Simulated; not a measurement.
Start from Fe in the bcc (W type) structure (space group Im-3m, No. 229; a = 2.865 Å; ferromagnetic).

The other end (x = 1) is Cr in the bcc (W type) structure (space group Im-3m, No. 229; non-magnetic): 11.32 Å³/atom, gap zero.

The values are results of an electronic-structure code, r2SCAN, PAW, cutoff 500 eV, no spin-orbit coupling, not measurements.

Before the change:

- Volume per atom = 11.75 Å³
- Magnetic state = ferromagnetic
- Largest site moment = 2.79 μB

Perturbation: Cr replaces 25.0 % of the Fe, ordered in a cell of 4 atoms (starting symmetry Fm-3m) and fully relaxed.

Starting cell:

```xyz
4
Lattice="-2.8558 -2.8558 0.0000 -2.8558 0.0000 -2.8558 0.0000 -2.8558 -2.8558" Properties=species:S:1:pos:R:3 pbc="T T T"
Fe     0.0000     0.0000     0.0000
Fe    -1.4279    -1.4279    -1.4279
Fe    -2.8558    -2.8558    -2.8558
Cr    -4.2837    -4.2837    -4.2837
```

### Question
What does the calculation give for the mixing energy, volume per atom, magnetic state and largest site moment after the change?

### Answer
The mixing energy comes out as +0.08 eV/atom (to 0.01 eV only: unlike meshes or grids); the volume per atom rises by 0.19 Å³ (11.75 Å³ → 11.94 Å³); the magnetic state becomes ferrimagnetic (base: ferromagnetic); the largest site moment hardly moves (2.79 μB against 2.80 μB).

The magnetic state is the one reached from the starting moments; the real material's order can differ, and small cells can't hold many antiferromagnetic ones. These are small ordered cells, not random alloys; other orderings at the same x differ. Stability against distortions was not tested. Seeded moments were not kept for x(Cr) = 0.25, 4 atoms, Fm-3m and Fe → Cr. Spin-polarised in the final run: CrFe3 and base; the other runs are not. Real Cr is antiferromagnetic at low temperature and ambient pressure, an order that this cell doesn't hold.
